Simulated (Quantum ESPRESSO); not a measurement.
Quantum ESPRESSO 7.5, DFT, PBE, plane waves, SSSP 1.1.2 efficiency PBE: Al(111) slab of 11 layers, 1x1, atoms displaced (Al11), unrelaxed, 11 atoms. Basis and mesh were picked for this test and aren't claimed converged.

```yaml
cell: 2.86, 2.86, 47.38 Å; 90, 90, 60°
distance_to_the_nearest_atom: 2.79 to 2.89 Å
task: scf
k mesh: 5×5×1
ecutwfc: 45 Ry
ecutrho: 360 Ry
occupations: smearing
smearing: mv
degauss: 0.02 Ry
conv_thr: 1.1e-08 Ry
tprnfor: true
tstress: false
k-point pools (-nk): 8
diagonalization: david (default)
k-points computed: 13
bands: 21
electrons: 33
G-vectors of the density: 262177
FFT grid: 36×36×576
```

Settings of this run: mixing_mode = plain, mixing_beta = 0.1, mixing_ndim = 8; 8 ranks.

```tsv
SCF iteration	band solver's avg # of iterations (first pass)	estimated scf accuracy (Ry)
1	4.0	0.70925710
2	6.8	35.60967649
3	3.5	12.42043248
4	1.7	0.21339648
5	3.5	0.12534722
6	3.7	0.31595062
7	4.8	1.12016440
8	1.4	0.21496238
9	4.1	0.19520529
10	1.1	0.01915004
11	8.5	0.03519412
12	3.1	0.01484856
13	1.5	0.00095656
14	13.5	0.00904035
…	…	…
47	3.2	0.00000389
48	1.1	0.00000096
49	1.1	0.00000019
50	3.5	0.00000121
51	1.0	0.00000135
52	1.0	0.00000139
53	1.0	0.00000103
54	1.0	0.00000125
…	…	…
86	2.5	0.00000002
87	1.8	0.00000006
88	1.0	0.00000006
89	1.0	0.00000005
90	1.0	0.00000003
91	1.0	0.00000002
92	1.0	0.00000001
93	2.5	8.1E-09
```

It converged after 93 SCF iterations.

The cycle is slow. Which setting should be changed?

Several could match; the one computed here: mixing_beta = 0.4 (43 SCF iterations), all else kept. The other changes of this size gave: mixing_beta = 0.7 (default) (76); mixing_beta = 0.2 (79); mixing_beta = 1 (not converged); mixing_mode = TF (not converged). The first change moves the result by: energy equal as printed, forces (largest component) 0.11 meV/Å. Counts are of single runs.
